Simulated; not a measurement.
Functionals compared on H on the 1x1 (0001) surface of Ti3Al (cut with top plane Al + 3 Ti), one in a 1x1 cell, started at the site 'hollow Al-Ti-Ti over Ti at depth 2.3 Å', in the program (plane waves, PAW). The structure was relaxed with PBE; the other rows are single points on it, each with its references at the same level. Cutoff 420 eV (500 eV for r2SCAN).

Host crystal: Ti3Al, a metal or without a clear band gap (PBE).

Model: 17-atom slab, 7.1 Å thick at the start under the adsorbate (thin: gaps and levels are the slab's own), 6x6x1 mesh, Fermi-Dirac 0.1 eV, dipole correction, 8 atoms held, the rest relaxed; held to the start's symmetry, so lower structures may exist; no spin, no spin-orbit, no U, no dispersion correction. At the end it is bonded to 3 Ti. In PBE it is, or lies within 0.03 eV of, the lowest of the starts that converged. These notes are the PBE run's. Adsorption energies are against ½ H2(g). A negative adsorption energy means that the adsorbate is more stable on the surface than in its reference.

```json
[
 {"functional": "PBE", "adsorption energy (eV)": "-1.20", "work function of the top face (eV)": "4.33", "change of the work function (eV)": "0.03", "rough cost of the single point": "–"},
 {"functional": "RPBE", "adsorption energy (eV)": "…", "work function of the top face (eV)": "…", "change of the work function (eV)": "…", "rough cost of the single point": "around 50 core-seconds (rough)"},
 {"functional": "r2SCAN", "adsorption energy (eV)": "-1.35", "work function of the top face (eV)": "4.35", "change of the work function (eV)": "-0.01", "rough cost of the single point": "roughly 2.0 core-minutes"}
]
```

Fill in the missing entries.


- RPBE, adsorption energy (eV): -1.08
- RPBE, work function of the top face (eV): 4.21
- RPBE, change of the work function (eV): 0.02

The program is an electronic-structure code.
